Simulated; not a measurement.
For CsCl-type SrO (model structure), rVV10 (plane waves, PAW) gives:

- lattice constant a: 3.134 Å
- formation enthalpy: -2.583 eV/atom

Problem. What does r²SCAN-D4 (PAW) give for the same quantities?

Solution. 
- lattice constant a: 3.095 Å (drops by 1.2 %)
- formation enthalpy: -2.646 eV/atom (moves by -0.063 eV/atom)

Changes are worked out from the printed values.

Unless a cell is named, each level is at its own relaxed cell (rVV10 15.39, r²SCAN-D4 14.83 Å³/atom).

The program's density-functional and Hartree–Fock values are scalar-relativistic unless marked +SOC, with PAW data made under PBE.

A model structure was made by putting elements into a prototype or built by hand; it is no filed structure, need not be a known phase, and can be a saddle point held by its symmetry.
